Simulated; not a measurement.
System: cubic perovskite CsPbF₃. Method: PBE-D3(BJ) (PAW).

Settings: plane-wave cutoff 520 eV, scalar-relativistic PAW data made under PBE.

Cell (relaxed at this level):

```
CsPbF3
1.0
    4.87178     0.00000     0.00000
    0.00000     4.87178     0.00000
    0.00000     0.00000     4.87178
Cs Pb F
1 1 3
Direct
  0.00000   0.00000   0.00000
  0.50000   0.50000   0.50000
  0.50000   0.00000   0.50000
  0.00000   0.50000   0.50000
  0.50000   0.50000   0.00000
```

Predict the bulk modulus and pressure derivative B′ of the bulk modulus.


bulk modulus: 41.2 GPa
pressure derivative B′ of the bulk modulus: 4.8

Note: the volume lies 6 % above that of the published cell.

Spin–orbit coupling is not included; it can shift volumes and moduli of such heavy elements.

Static lattice: no zero-point or thermal effects.

Computing time: roughly 90 core-seconds.
